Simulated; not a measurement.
Start from GaP in the zinc blende structure (space group F-43m, No. 216).

```
CELL_PARAMETERS angstrom
      0.00000     2.75302     2.75302
      2.75302     0.00000     2.75302
      2.75302     2.75302     0.00000
ATOMIC_POSITIONS crystal
  P  0.75000 0.75000 0.75000
  Ga 0.00000 0.00000 0.00000
```

Cartesian axes are those of the cell as printed.

All numbers come from Kohn–Sham DFT with the PBE functional, run with PAW and 420 eV plane waves, no SOC.

Free-standing slabs (2 atom(s) a layer) normal to [110] with 15 Å of vacuum; in-plane cell held at bulk.

One change was made to it. Results:

The band gap drops by 0.39 eV, from 1.58 eV to 1.19 eV; the shortest interatomic distance decreases by 0.040 Å to 2.344 Å.

### Question
What was done to the base?
A) 1 layer
B) 6 layers
C) 7 layers
D) 4 layers

### Answer
B, 6 layers. For comparison, the band gap in the other runs: 7 layers gives 1.04 eV; 4 layers gives 1.30 eV; 1 layer gives zero.

Whether these cells are dynamically stable was not tested. All final runs are without spin polarisation. The zero or small gap of GaP can change with the level of theory.
